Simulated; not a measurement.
# Point defects in CdO

Take an 8-atom supercell of CdO in the rock salt structure (space group Fm-3m, No. 225) at its relaxed geometry as the base.

```yaml
crystal:
  lattice:
    - [-4.69085, 0.00000, 0.00000]
    - [0.00000, 0.00000, 4.69085]
    - [0.00000, 4.69085, 0.00000]
  atoms:
    - { symbol: O, position: [0.00000, 0.00000, 0.00000] }
    - { symbol: O, position: [0.50000, 0.00000, 0.50000] }
    - { symbol: O, position: [0.50000, 0.50000, 0.00000] }
    - { symbol: O, position: [0.00000, 0.50000, 0.50000] }
    - { symbol: Cd, position: [0.50000, 0.50000, 0.50000] }
    - { symbol: Cd, position: [0.00000, 0.50000, 0.00000] }
    - { symbol: Cd, position: [0.00000, 0.00000, 0.50000] }
    - { symbol: Cd, position: [0.50000, 0.00000, 0.00000] }
```

One neutral defect a cell, atoms relaxed at fixed cell.

Calculations: PBEsol/PAW, without spin-orbit coupling, earlier PAW set.

| case | largest displacement of a host atom from its site in the perfect cell | pressure |
|---|---|---|
| perfect supercell | – | 0.0 GPa |
| Si on a Cd site | 0.57 Å | 1.0 GPa |
| Li interstitial (started 1.83 Å from the nearest host atom), symmetric start | 0.24 Å | 13.9 GPa |
| Li interstitial (started 2.03 Å from the nearest host atom) | 0.24 Å | 13.9 GPa |
| Cd on a O site (antisite), symmetric start | 0.00 Å | 39.6 GPa |

The cell is small, so the values are those of an ordered compound at a high defect concentration; dilute-limit values will differ. The mesh was chosen for an insulator and is coarse for gapless cases, among them perfect CdO, whose bands overlap at this level. In the antisite cell, symmetry holds every atom in place, so its 0.00 Å doesn't show how atoms relax around an isolated antisite, and the structure may be a saddle. The Li interstitial with a symmetric start moved to the same tetrahedral site as the other one. The other defects started slightly shaken. All final runs are without spin polarisation.
